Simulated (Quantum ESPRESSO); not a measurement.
Output of a Quantum ESPRESSO run (abridged):

```
     Message from routine setup:
     using ibrav=0 with symmetry is DISCOURAGED, use correct ibrav instead
     G-vector sticks info
     --------------------
     sticks:   dense  smooth     PW     G-vecs:    dense   smooth      PW
     Sum        3607    1799    543                82297    29091    4807

     bravais-lattice index     =            0
     lattice parameter (alat)  =      11.2465  a.u.
     unit-cell volume          =     852.1420 (a.u.)^3
     number of atoms/cell      =            6
     number of atomic types    =            2
     number of electrons       =        92.00
     number of Kohn-Sham states=           55
     kinetic-energy cutoff     =      40.0000  Ry
     charge density cutoff     =     320.0000  Ry
     scf convergence threshold =      1.0E-10
     mixing beta               =       0.7000
     number of iterations used =            8  plain     mixing
     Exchange-correlation= SLA  PW   PSX  PSC
                           (   1   4  10   8   0   0   0)

     crystal axes: (cart. coord. in units of alat)
               a(1) = (   1.000000   0.000000   0.000000 )
               a(2) = (   0.000000   1.121467   0.000000 )
               a(3) = (   0.000000   0.000000   0.534160 )

     reciprocal axes: (cart. coord. in units 2 pi/alat)
               b(1) = (  1.000000  0.000000  0.000000 )
               b(2) = (  0.000000  0.891689  0.000000 )
               b(3) = (  0.000000  0.000000  1.872098 )

     ./ru_pbesol_v1.2.uspp.F.UPF
     Pseudo is Ultrasoft + core correction, Zval = 16.0
     Using radial grid of  967 points,  6 beta functions with:
     Q(r) pseudized with  8 coefficients,  rinner =    1.300   1.300   1.300
                                                       1.300   1.300

     ./sb_pbesol_v1.4.uspp.F.UPF
     Pseudo is Ultrasoft + core correction, Zval = 15.0
     Using radial grid of  891 points,  6 beta functions with:
     Q(r) pseudized with  8 coefficients,  rinner =    1.350   1.350   1.350
                                                       1.350   1.350

     atomic species   valence    mass     pseudopotential
     Ru               16.00   101.07000     Ru( 1.00)
     Sb               15.00   121.76000     Sb( 1.00)

      8 Sym. Ops., with inversion, found ( 4 have fractional translation)

   Cartesian axes

     site n.     atom                  positions (alat units)
         1        Ru     tau(   1) = (   0.0000000   0.0000000   0.0000000  )
         2        Ru     tau(   2) = (   0.5000000   0.5607336   0.2670800  )
         3        Sb     tau(   3) = (   0.1812000   0.4026067   0.0000000  )
         4        Sb     tau(   4) = (   0.8188000   0.7188605   0.0000000  )
         5        Sb     tau(   5) = (   0.6812000   0.1581269   0.2670800  )
         6        Sb     tau(   6) = (   0.3188000   0.9633403   0.2670800  )

     number of k points=    24  Gaussian smearing, width (Ry)=  0.0147
                       cart. coord. in units 2pi/alat
        k(    1) = (   0.0000000   0.0000000   0.0000000), wk =   0.0277778
        k(    2) = (   0.0000000   0.0000000   0.3120164), wk =   0.0555556
        k(    3) = (   0.0000000   0.0000000   0.6240327), wk =   0.0555556
   [... 21 lines left out ...]

     Dense  grid:    82297 G-vectors     FFT dimensions: (  72,  72,  36)

     Smooth grid:    29091 G-vectors     FFT dimensions: (  48,  54,  30)

     Initial potential from superposition of free atoms

     starting charge      85.9999, renormalised to      92.0000

     negative rho (up, down):  1.521E-01 0.000E+00

     Self-consistent Calculation

     iteration #  1     ecut=    40.00 Ry     beta= 0.70
     Davidson diagonalization with overlap
     ethr =  1.00E-02,  avg # of iterations =  4.5

     negative rho (up, down):  1.469E-01 0.000E+00

     total energy              =   -1123.63817214 Ry
     estimated scf accuracy    <       7.77777313 Ry

     iteration #  2     ecut=    40.00 Ry     beta= 0.70
     Davidson diagonalization with overlap
     ethr =  8.45E-03,  avg # of iterations =  2.6

     negative rho (up, down):  1.455E-01 0.000E+00

     total energy              =   -1123.45440456 Ry
     estimated scf accuracy    <      17.18412311 Ry

     iteration #  3     ecut=    40.00 Ry     beta= 0.70
     Davidson diagonalization with overlap
     ethr =  8.45E-03,  avg # of iterations =  2.5

     negative rho (up, down):  1.461E-01 0.000E+00

     total energy              =   -1126.45162910 Ry
     estimated scf accuracy    <       3.30381104 Ry

   [... 8 blocks of this kind left out ...]

     iteration # 12     ecut=    40.00 Ry     beta= 0.70
     Davidson diagonalization with overlap
     ethr =  9.65E-13,  avg # of iterations =  1.5

     negative rho (up, down):  1.458E-01 0.000E+00

     total energy              =   -1127.00376970 Ry
     estimated scf accuracy    <          4.1E-10 Ry

     iteration # 13     ecut=    40.00 Ry     beta= 0.70
     Davidson diagonalization with overlap
     ethr =  4.51E-13,  avg # of iterations =  2.0

     negative rho (up, down):  1.458E-01 0.000E+00

     End of self-consistent calculation

          k = 0.0000 0.0000 0.0000 (  3623 PWs)   bands (ev):

   -57.4082 -57.4081 -27.5639 -27.5636 -27.5133 -27.5126 -27.3089 -27.3082
   -14.1633 -14.1568 -14.0753 -14.0735 -14.0498 -14.0350 -14.0028 -13.9892
   -13.9864 -13.9741 -13.9656 -13.9647 -13.9551 -13.9543 -13.9526 -13.9463
   -13.9179 -13.8984 -13.8781 -13.8653   2.1981   4.2790   5.2338   5.6287
     8.8706   9.5233  10.7725  11.2543  11.6522  11.9273  12.2454  12.7763
    12.9575  12.9810  13.5069  13.9905  14.0209  14.0618  16.4314  17.0993
    18.1950  18.6577  19.3088  19.9631  20.1740  21.3669  21.6674

          k = 0.0000 0.0000 0.3120 (  3618 PWs)   bands (ev):

   -57.4066 -57.4065 -27.5613 -27.5610 -27.5395 -27.5388 -27.3065 -27.3059
   -14.1376 -14.1319 -14.0609 -14.0479 -14.0418 -14.0403 -14.0085 -13.9986
   -13.9756 -13.9731 -13.9667 -13.9651 -13.9646 -13.9629 -13.9592 -13.9518
   -13.9148 -13.8977 -13.8764 -13.8663   2.6146   4.6378   5.5369   5.8875
     9.3333   9.9295  10.9568  11.1209  11.6152  11.9565  12.0048  12.8252
    13.2037  13.2652  13.4253  13.5832  13.7981  13.8910  15.1863  16.4873
    16.8755  17.9126  18.7934  19.3011  19.3156  20.1694  20.8776

   [... 22 blocks of this kind left out ...]

     the Fermi energy is    14.7046 ev

!    total energy              =   -1127.00376970 Ry
     estimated scf accuracy    <          1.7E-12 Ry
     smearing contrib. (-TS)   =      -0.00075731 Ry
     internal energy E=F+TS    =   -1127.00301239 Ry

     The total energy is F=E-TS. E is the sum of the following terms:
     one-electron contribution =    -403.31994734 Ry
     hartree contribution      =     260.14473028 Ry
     xc contribution           =    -226.39190339 Ry
     ewald contribution        =    -757.43589195 Ry

     convergence has been achieved in  13 iterations

     negative rho (up, down):  1.458E-01 0.000E+00

     Forces acting on atoms (cartesian axes, Ry/au):

     atom    1 type  1   force =     0.00000000    0.00000000   -0.00000000
     atom    2 type  1   force =     0.00000000    0.00000000    0.00000000
     atom    3 type  2   force =     0.00345948   -0.00595993    0.00000000
     atom    4 type  2   force =    -0.00345948    0.00595993   -0.00000000
     atom    5 type  2   force =     0.00345948    0.00595993    0.00000000
     atom    6 type  2   force =    -0.00345948   -0.00595993   -0.00000000

     Total force =     0.013782     Total SCF correction =     0.000002

     negative rho (up, down):  1.458E-01 0.000E+00
          total   stress  (Ry/bohr**3)                   (kbar)     P=       -0.13
   0.00003164   0.00000000   0.00000000            4.65        0.00        0.00
   0.00000000  -0.00003130   0.00000000            0.00       -4.61        0.00
   0.00000000   0.00000000  -0.00000301            0.00        0.00       -0.44

   JOB DONE.
```

Problem. What input produced this log?

Solution. Other spellings and defaults could give the same log, and not every line can be read from it. The input that was run (DFT, PBEsol, plane waves, GBRV 1.5 ultrasoft (PBESOL) pseudopotentials):

```fortran
&CONTROL
   calculation = 'scf',
   prefix = 'run',
   outdir = './out',
   pseudo_dir = './',
   tprnfor = .true.,
   tstress = .true.,
/
&SYSTEM
   ibrav = 0,
   nat = 6,
   ntyp = 2,
   ecutwfc = 40,
   ecutrho = 320,
   occupations = 'smearing',
   smearing = 'gaussian',
   degauss = 0.0147,
/
&ELECTRONS
   conv_thr = 1e-10,
/
ATOMIC_SPECIES
Ru   101.0700  ru_pbesol_v1.2.uspp.F.UPF
Sb   121.7600  sb_pbesol_v1.4.uspp.F.UPF
ATOMIC_POSITIONS {angstrom}
Ru    0.0000000000    0.0000000000    0.0000000000
Ru    2.9757000000    3.3371500000    1.5895000000
Sb    1.0783936800    2.3960737000    0.0000000000
Sb    4.8730063200    4.2782263000    0.0000000000
Sb    4.0540936800    0.9410763000    1.5895000000
Sb    1.8973063200    5.7332237000    1.5895000000
K_POINTS {automatic}
4 3 6  0 0 0
CELL_PARAMETERS {bohr}
  11.2465160581     0.0000000000     0.0000000000
   0.0000000000    12.6125990736     0.0000000000
   0.0000000000     0.0000000000     6.0074393502
```

The starting cell comes from a database of published, mostly measured structures (it also holds non-ambient and calculated ones), without a prior relaxation at this level. Spin polarisation is off.
